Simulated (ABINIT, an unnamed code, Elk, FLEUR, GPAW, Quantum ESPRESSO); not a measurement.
**Code comparison for Be₂C (Fm-3m, 3 atoms in the cell)**

Self-consistent single point, at a second geometry (lattice scaled by 0.98). First geometry:

```
CELL_PARAMETERS angstrom
      0.00000     2.15685     2.15685
      2.15685     0.00000     2.15685
      2.15685     2.15685     0.00000
ATOMIC_POSITIONS crystal
  Be 0.75000 0.75000 0.75000
  Be 0.25000 0.25000 0.25000
  C  0.00000 0.00000 0.00000
```

Shared settings, as the unnamed code writes them: kpoints.mp_grid.grid = 7 7 7; scf.occupations.method = fermi_dirac; scf.occupations.width = 0.0007 Ry. Potentials and cutoffs stand in the table.

```csv
code,model,ΔF from the first geometry (meV/atom),gap on the mesh (eV),cutoff
ABINIT,"PBE, norm-conserving pseudopotentials (PseudoDojo nc-sr-05 PBE standard)",24.3,1.453,44 Ha
unnamed code,"PBE, default PAW files",21.7,1.444,30.9 Ry
FLEUR,"PBE, all-electron FLAPW (FLEUR), scalar-relativistic valence",24.8,1.471,Kmax 3.6 1/bohr
Quantum ESPRESSO,"PBE, GBRV 1.5 ultrasoft (PBE) pseudopotentials",23.3,1.448,40 Ry
Elk,"PBE, all-electron FP-LAPW, Elk's shipped species files, APW+lo basis with extra local orbitals",22.2,1.445,rgkmax 8
GPAW,"PBE, GPAW PAW datasets PBE (gpaw-data 1.0.1)",30.1,1.436,900 eV
```

For Quantum ESPRESSO (by 0.6 GPa) the energy change implies a higher mean pressure, against the two pressures, than for the other programs: a sign of finite-basis (Pulay) stress.

Gaps are read on the mesh.

The spread over the programs that give each value: ΔF from the first geometry within 8.4 meV/atom; gap on the mesh within 0.035 eV.

FLEUR and Elk treat all electrons, but the usual bases taken here (sphere radii, linearisation, local orbitals, empty states) were not tested for convergence, so the values are no reference for the others. In the pressure, ABINIT (by 1.12) lies more than 1 GPa from the median of the plane-wave programs.

The starting cell comes from a database of computed structures (which also holds hypothetical and non-ambient phases and stackings), without a prior relaxation at this level. Its lattice was rescaled by a random factor within 2.5 % of one. For this run, on top of that: lattice scaled by 0.98.

Left out of this page: CP2K and SIESTA (unsound by tests on forces, stress, charge or solver warnings).

Keys are those of the unnamed code.
